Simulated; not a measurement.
Starting structure for the (100) surface of alpha tin, 1 pair of surface atoms bonded, no caps (bottom of the slab: built like the top, H on every dangling bond, free).

```yaml
crystal:
  lattice:
    - [9.41436, 0.00000, 0.00000]
    - [0.00000, 4.70718, 0.00000]
    - [0.00000, 0.00000, 30.00000]
  atoms:
    - { symbol: Sn, position: [0.15355, 0.00000, 0.32903] }
    - { symbol: Sn, position: [0.84645, 0.00000, 0.32903] }
    - { symbol: Sn, position: [0.25000, 0.50000, 0.38451] }
    - { symbol: Sn, position: [0.75000, 0.50000, 0.38451] }
    - { symbol: Sn, position: [0.50000, 0.50000, 0.43998] }
    - { symbol: Sn, position: [0.00000, 0.50000, 0.43998] }
    - { symbol: Sn, position: [0.50000, 0.00000, 0.49546] }
    - { symbol: Sn, position: [0.00000, 0.00000, 0.49546] }
    - { symbol: Sn, position: [0.75000, 0.00000, 0.55093] }
    - { symbol: Sn, position: [0.25000, 0.00000, 0.55093] }
    - { symbol: Sn, position: [0.75000, 0.50000, 0.60640] }
    - { symbol: Sn, position: [0.25000, 0.50000, 0.60640] }
    - { symbol: Sn, position: [0.00000, 0.50000, 0.66188] }
    - { symbol: Sn, position: [0.50000, 0.50000, 0.66188] }
    - { symbol: Sn, position: [0.09645, 0.00000, 0.72735] }
    - { symbol: Sn, position: [0.40355, 0.00000, 0.70735] }
    - { symbol: H, position: [0.20519, 0.00000, 0.27265] }
    - { symbol: H, position: [0.79481, 0.00000, 0.27265] }
```

These are PBE (plane waves to 420 eV, PAW) values and carry that method's errors.

Model: 18-atom slab, 13.6 Å thick at the start with caps and adatoms (thin: gaps and levels are the slab's own), 3x6x1 mesh, Fermi-Dirac 0.025 eV, dipole correction, 4 atoms held, the rest relaxed; start symmetry kept, larger cells not searched; no spin, no spin-orbit, no U. Held atoms (counted from 1): 7, 8, 9, 10.

**Question.** Which atoms move most when this structure relaxes, how far, and what energy is gained?

**Answer.** the energy falls by 0.74 eV. It is one candidate, not shown to be the stable structure of the face. Moves over a fifth of the largest (Å, atoms counted from 1):

```tsv
atom	Δx	Δy	Δz
Sn16	-0.59	0.00	-0.58
Sn15	-0.43	0.00	-0.14
H17	0.09	0.00	0.27
H18	-0.10	0.00	0.26
Sn1	0.00	0.00	0.23
Sn2	-0.02	0.00	0.21
```

Path of the relaxation:

```json
[
 {"step": "1", "E − E_final (eV)": "0.744", "largest force component (eV/Å)": "0.767"},
 {"step": "2", "E − E_final (eV)": "0.310", "largest force component (eV/Å)": "0.483"},
 {"step": "3", "E − E_final (eV)": "0.144", "largest force component (eV/Å)": "0.418"},
 {"step": "4", "E − E_final (eV)": "0.046", "largest force component (eV/Å)": "0.203"},
 {"step": "5", "E − E_final (eV)": "0.011", "largest force component (eV/Å)": "0.140"},
 {"step": "6", "E − E_final (eV)": "0.003", "largest force component (eV/Å)": "0.054"},
 {"step": "8", "E − E_final (eV)": "0.001", "largest force component (eV/Å)": "0.035"},
 {"step": "10", "E − E_final (eV)": "0.000", "largest force component (eV/Å)": "0.007"}
]
```
